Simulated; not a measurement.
A structure of ZrB2(0001), Zr-ended-slab on InSe (a run towards one local minimum of the spacing) (the planes next to the gap being Se below and Zr above; layers strained to one cell) off equilibrium:

```yaml
crystal:
  lattice:
    - [8.05816, 0.00000, 0.00000]
    - [-4.02908, 6.97858, 0.00000]
    - [0.00000, 0.00000, 32.92400]
  atoms:
    - { symbol: Se, position: [0.33333, 0.16667, 0.27336] }
    - { symbol: Se, position: [0.33333, 0.66667, 0.27336] }
    - { symbol: Se, position: [0.83333, 0.16667, 0.27336] }
    - { symbol: Se, position: [0.83333, 0.66667, 0.27336] }
    - { symbol: In, position: [0.16667, 0.33333, 0.31223] }
    - { symbol: In, position: [0.16667, 0.83333, 0.31223] }
    - { symbol: In, position: [0.66667, 0.33333, 0.31223] }
    - { symbol: In, position: [0.66667, 0.83333, 0.31223] }
    - { symbol: In, position: [0.16667, 0.33333, 0.39789] }
    - { symbol: In, position: [0.16667, 0.83333, 0.39789] }
    - { symbol: In, position: [0.66667, 0.33333, 0.39789] }
    - { symbol: In, position: [0.66667, 0.83333, 0.39789] }
    - { symbol: Se, position: [0.33333, 0.16667, 0.43676] }
    - { symbol: Se, position: [0.33333, 0.66667, 0.43676] }
    - { symbol: Se, position: [0.83333, 0.16667, 0.43676] }
    - { symbol: Se, position: [0.83333, 0.66667, 0.43676] }
    - { symbol: Zr, position: [0.23810, 0.04762, 0.51280] }
    - { symbol: Zr, position: [0.38095, 0.47619, 0.51280] }
    - { symbol: Zr, position: [0.52381, 0.90476, 0.51280] }
    - { symbol: Zr, position: [0.66667, 0.33333, 0.51280] }
    - { symbol: Zr, position: [0.80952, 0.76190, 0.51280] }
    - { symbol: Zr, position: [0.95238, 0.19048, 0.51280] }
    - { symbol: Zr, position: [0.09524, 0.61905, 0.51280] }
    - { symbol: Zr, position: [0.23810, 0.04762, 0.61972] }
    - { symbol: Zr, position: [0.38095, 0.47619, 0.61972] }
    - { symbol: Zr, position: [0.52381, 0.90476, 0.61972] }
    - { symbol: Zr, position: [0.66667, 0.33333, 0.61972] }
    - { symbol: Zr, position: [0.80952, 0.76190, 0.61972] }
    - { symbol: Zr, position: [0.95238, 0.19048, 0.61972] }
    - { symbol: Zr, position: [0.09524, 0.61905, 0.61972] }
    - { symbol: Zr, position: [0.23810, 0.04762, 0.72663] }
    - { symbol: Zr, position: [0.38095, 0.47619, 0.72663] }
    - { symbol: Zr, position: [0.52381, 0.90476, 0.72663] }
    - { symbol: Zr, position: [0.66667, 0.33333, 0.72663] }
    - { symbol: Zr, position: [0.80952, 0.76190, 0.72663] }
    - { symbol: Zr, position: [0.95238, 0.19048, 0.72663] }
    - { symbol: Zr, position: [0.09524, 0.61905, 0.72663] }
    - { symbol: B, position: [0.04762, 0.80952, 0.56626] }
    - { symbol: B, position: [0.19048, 0.23810, 0.56626] }
    - { symbol: B, position: [0.33333, 0.66667, 0.56626] }
    - { symbol: B, position: [0.47619, 0.09524, 0.56626] }
    - { symbol: B, position: [0.61905, 0.52381, 0.56626] }
    - { symbol: B, position: [0.76190, 0.95238, 0.56626] }
    - { symbol: B, position: [0.90476, 0.38095, 0.56626] }
    - { symbol: B, position: [0.00000, 0.00000, 0.56626] }
    - { symbol: B, position: [0.14286, 0.42857, 0.56626] }
    - { symbol: B, position: [0.28571, 0.85714, 0.56626] }
    - { symbol: B, position: [0.42857, 0.28571, 0.56626] }
    - { symbol: B, position: [0.57143, 0.71429, 0.56626] }
    - { symbol: B, position: [0.71429, 0.14286, 0.56626] }
    - { symbol: B, position: [0.85714, 0.57143, 0.56626] }
    - { symbol: B, position: [0.04762, 0.80952, 0.67317] }
    - { symbol: B, position: [0.19048, 0.23810, 0.67317] }
    - { symbol: B, position: [0.33333, 0.66667, 0.67317] }
    - { symbol: B, position: [0.47619, 0.09524, 0.67317] }
    - { symbol: B, position: [0.61905, 0.52381, 0.67317] }
    - { symbol: B, position: [0.76190, 0.95238, 0.67317] }
    - { symbol: B, position: [0.90476, 0.38095, 0.67317] }
    - { symbol: B, position: [0.00000, 0.00000, 0.67317] }
    - { symbol: B, position: [0.14286, 0.42857, 0.67317] }
    - { symbol: B, position: [0.28571, 0.85714, 0.67317] }
    - { symbol: B, position: [0.42857, 0.28571, 0.67317] }
    - { symbol: B, position: [0.57143, 0.71429, 0.67317] }
    - { symbol: B, position: [0.71429, 0.14286, 0.67317] }
    - { symbol: B, position: [0.85714, 0.57143, 0.67317] }
```

All values below come from PBE+D3(BJ) (plane waves to 420 eV, PAW). No spin–orbit coupling. Its k-point mesh 5×5×1, Fermi–Dirac width 0.05 eV. A dipole correction is on.

Q: What forces act on the atoms (eV/Å, in the order given)?

A: 
```
atom      Fx      Fy      Fz
----  ------  ------  ------
Se1    0.063   0.014  -0.069
Se2    0.000   0.000  -0.174
Se3   -0.043   0.048  -0.069
Se4   -0.020  -0.061  -0.069
In5    0.003   0.078  -0.049
In6    0.066  -0.042  -0.049
In7    0.000   0.000  -0.041
In8   -0.069  -0.036  -0.049
In9    0.074  -0.060  -0.792
In10  -0.089  -0.034  -0.792
In11   0.000   0.000  -0.794
In12   0.015   0.094  -0.792
Se13   0.189   0.496   0.885
Se14   0.000   0.000   1.710
Se15  -0.524  -0.084   0.885
Se16   0.335  -0.412   0.885
Zr17  -0.192  -0.011   0.476
Zr18  -0.159  -0.058  -0.163
Zr19   0.130  -0.109  -0.163
Zr20   0.000   0.000  -0.593
Zr21   0.086   0.172   0.476
Zr22   0.106  -0.160   0.476
Zr23   0.029   0.167  -0.163
Zr24   0.008  -0.004   0.130
Zr25   0.005  -0.006   0.086
Zr26   0.003   0.008   0.086
Zr27   0.000   0.000   0.151
Zr28  -0.007  -0.005   0.130
Zr29  -0.001   0.009   0.130
Zr30  -0.008  -0.001   0.086
Zr31   0.005   0.001  -0.358
Zr32   0.007  -0.011  -0.333
Zr33   0.006   0.012  -0.333
Zr34   0.000   0.000  -0.317
Zr35  -0.001  -0.005  -0.358
Zr36  -0.004   0.004  -0.358
Zr37  -0.013  -0.001  -0.333
B38   -0.031  -0.073  -0.278
B39    0.079   0.010  -0.278
B40    0.000   0.000  -0.287
B41    0.024   0.027  -0.324
B42    0.012  -0.035  -0.324
B43   -0.048   0.063  -0.278
B44   -0.036   0.007  -0.324
B45    0.000   0.000  -0.258
B46    0.031   0.054  -0.334
B47    0.031  -0.054  -0.334
B48    0.004  -0.035  -0.277
B49   -0.062   0.000  -0.334
B50    0.028   0.021  -0.277
B51   -0.032   0.014  -0.277
B52    0.005   0.007   0.343
B53   -0.008   0.001   0.343
B54    0.000   0.000   0.358
B55   -0.001  -0.002   0.338
B56   -0.002   0.002   0.338
B57    0.004  -0.008   0.343
B58    0.002   0.001   0.338
B59    0.000   0.000   0.356
B60   -0.003  -0.005   0.340
B61   -0.003   0.005   0.340
B62   -0.004   0.010   0.342
B63    0.006   0.000   0.340
B64   -0.007  -0.008   0.342
B65    0.011  -0.002   0.342
```
